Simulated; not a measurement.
**Point defects in ZrB2**

Consider a 12-atom (2×2×1) supercell of ZrB2 (space group P6/mmm, No. 191; a = 3.1714 Å, c = 3.5413 Å) at its relaxed geometry.

One neutral defect a cell, atoms relaxed at fixed cell.

Computed with PBE (PAW, no spin-orbit coupling).

```csv
variant,largest displacement of a host atom from its site in the perfect cell,pressure
perfect supercell,–,0.0 GPa
"Hg on a B site, symmetric start (arrangement A)",0.22 Å,39.9 GPa
Hg on a B site (arrangement B),0.22 Å,39.9 GPa
Al on a Zr site (arrangement B),0.02 Å,-8.3 GPa
Sr on a Zr site,?,?
Al on a Zr site (arrangement A),0.02 Å,-8.3 GPa
```

### Question
Some entries are withheld; estimate them.

### Answer

- Sr on a Zr site, largest displacement of a host atom from its site in the perfect cell: 0.07 Å
- Sr on a Zr site, pressure: 18.1 GPa

The cell is small, so the values are those of an ordered compound at a high defect concentration; dilute-limit values will differ. Arrangements A and B of a defect are the same site relaxed from different starts, and both end in the same structure. All defects but the one with a symmetric start began slightly shaken. The final runs are not spin-polarised.
